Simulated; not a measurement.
Where the default PAW files enter, the runs use the earlier of the program's two default sets.

**Evanescent states of BN (P6_3/mmc, 4 atoms a cell, 9.0 Å³ an atom) along the normal of (001)**

These are r2SCAN (plane waves, PAW) values and carry that method's errors.

The gap is the functional's own. No spin-orbit coupling. Mid-gap values are those at the computed energy nearest the middle.

Energies count from the valence-band top; κ is the least over a 18×18 mesh across the current.

| E (eV) | κ (1/Å) | where |
|---|---|---|
| 0.11 | 0.324 | off Γ |
| 0.33 | 0.437 | off Γ |
| 0.55 | 0.453 | Γ |
| 0.77 | 0.451 | Γ |
| 0.99 | 0.448 | Γ |
| 1.21 | 0.444 | Γ |
| 1.43 | 0.439 | Γ |
| 1.65 | 0.434 | Γ |
| 1.87 | 0.428 | Γ |
| 2.09 | 0.420 | Γ |
| 2.31 | 0.412 | Γ |
| 2.53 | 0.404 | Γ |
| 2.75 | 0.394 | Γ |
| 2.97 | 0.383 | Γ |
| 3.19 | 0.371 | Γ |
| 3.41 | 0.358 | Γ |
| 3.63 | 0.343 | Γ |
| 3.85 | 0.327 | Γ |
| 4.07 | 0.309 | Γ |
| 4.29 | 0.290 | Γ |
| 4.51 | 0.267 | Γ |
| 4.73 | 0.242 | Γ |

How thick must the barrier be to attenuate the transmission by 10^4 when the electrodes' Fermi level lies at 4.73 eV, and what attenuation does that film give at 4.51 eV?

d = 4 ln 10 / (2 × 0.242) = 19.0 Å. At 4.51 eV it gives 4 × 0.267/0.242 = 4.4 decades.
